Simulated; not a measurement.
Unnamed-code run on the (110) slab of GaN (cut from a parent of space group no. 216; 12 atoms in the cell): self-consistent single point.

Method: PBE (plane waves, PAW; the unnamed code).

```
GaN
1.0
    4.49740     0.00000     0.00000
    0.00000     3.18014     0.00000
    0.00000     0.00000    21.95030
Ga N
6 6
Direct
  0.00000   0.75000   0.39134
  0.50000   0.25000   0.31890
  0.00000   0.75000   0.53622
  0.50000   0.25000   0.46378
  0.00000   0.75000   0.68110
  0.50000   0.25000   0.60866
  0.25000   0.75000   0.31890
  0.75000   0.25000   0.39134
  0.25000   0.75000   0.46378
  0.75000   0.25000   0.53622
  0.25000   0.75000   0.60866
  0.75000   0.25000   0.68110
```

Reference input (self-consistent single point, DFT, PBE, plane waves, default PAW files): basis.ecutwfc = 420 eV; kpoints.mp_grid.grid = 3 5 1; hamiltonian.xc = pbe; hamiltonian.pseudopotentials = {kind: paw} (the program's default PAW files); scf.occupations.method = fermi_dirac; scf.occupations.width = 0.02 eV. This run's input differs from it in these lines:

Unnamed-code input:
```diff
@@ -22,3 +22,3 @@
 kpoints:
-  mp_grid: { grid: [3, 5, 1] }
+  mp_grid: { grid: [12, 17, 1] }
 hamiltonian:
```

The program printed (abridged):

```
SCF iter   1: F=—  HF=-25003.473099 eV  |F-HF|=—  |Δ(HF+E_count)|=         —  Δρ=2.21e-3  dr2=1.78e-2  ethr=1.77e-3  ⟨swp⟩=7.0  Hψ=17320  notcnv=0  defer=87
all-band conjugate gradients solve this SCF's bands
preconditioner: auto → Resta (q_TF=auto, 2.284 Å⁻¹)
SCF iter   2: F=—  HF=-25003.474517 eV  |F-HF|=—  |Δ(HF+E_count)|=   1.42e-3  Δρ=1.37e-3  dr2=4.39e-3  ethr=1.65e-5  ⟨swp⟩=3.0  Hψ=6905  notcnv=0  defer=321
   [... lines left out ...]
SCF iter   5: F=—  HF=-25003.474990 eV  |F-HF|=—  |Δ(HF+E_count)|=   1.94e-4  Δρ=5.76e-5  dr2=6.88e-6  ethr=3.62e-8  ⟨swp⟩=2.0  Hψ=7389  notcnv=0  defer=321
SCF iter   6: F=—  HF=-25003.474996 eV  |F-HF|=—  |Δ(HF+E_count)|=   6.33e-6  Δρ=1.40e-5  dr2=8.77e-7  ethr=6.37e-9  ⟨swp⟩=2.0  Hψ=7001  notcnv=0  defer=321
SCF iter   7: F=—  HF=-25003.474996 eV  |F-HF|=—  |Δ(HF+E_count)|=   2.60e-7  Δρ=6.27e-6  dr2=1.08e-7  ethr=8.12e-10  ⟨swp⟩=2.0  Hψ=6768  notcnv=0  defer=321
SCF iter   8: F=-25003.474996 eV  HF=-25003.474996 eV  |F-HF|=6.58e-9  |Δ(HF+E_count)|=   8.89e-8  Δρ=2.40e-6  dr2=1.49e-8  ethr=9.26e-11  ⟨swp⟩=16.9  Hψ=20381  notcnv=0
SCF 1 converged in 8 iterations: F = -25003.474996 eV  dr2 = 1.49e-8
Free energy (F): -25003.474996 eV
Internal energy: -25003.474996 eV  (E = F + TS)
E sigma→0 (E₀):  -25003.474996 eV
Fermi energy:    1.756284 eV
--- Forces (eV/Å), atoms counted from 1 ---
  atom   1  Ga     0.40349189    -0.00000000    -0.52615987
  atom   2  Ga    -2.31171371     0.00000000     1.15385430
  atom   3  Ga    -0.20262476     0.00000000    -0.04569327
  atom   4  Ga    -0.20262476     0.00000000     0.04569327
  atom   5  Ga    -2.31171371     0.00000000    -1.15385430
  atom   6  Ga     0.40349189    -0.00000000     0.52615987
  atom   7  N      1.40572896    -0.00000000    -0.96999339
  atom   8  N      0.63977203    -0.00000000    -0.47214221
  atom   9  N      0.06536268    -0.00000000     0.34690357
   [... lines left out ...]
  atom  12  N      1.40572896    -0.00000000     0.96999339
--- Stress (GPa, compression-positive) ---
       -0.495692      -0.000000       0.000000
       -0.000000       0.828504       0.000000
        0.000000       0.000000       1.366476
  P = ⅓ Tr σ = 0.5664 GPa (5.664 kbar)
  The stress holds the Pulay correction. Without it, at fixed plane waves, as pw.x and ABINIT print it: P = 0.3464 GPa
```

The run converged in 8 iterations. Against the reference run the free energy goes down by 2.6 meV/atom, the largest force goes from 2.602 to 2.584 eV/Å and the gap on the mesh hardly changes (0.804 to 0.806 eV).

The starting cell has typed, rounded lattice constants, without a prior relaxation at this level. The slab is cut from that crystal, and its faces are unrelaxed. Its lattice was rescaled by up to half a per cent. Spin polarisation is off, though cut faces can carry moments; a gap of a slab can lie between surface states. Forces in this geometry exceed 1 eV/Å.

Cost on one core of a shared machine: roughly 2 min.
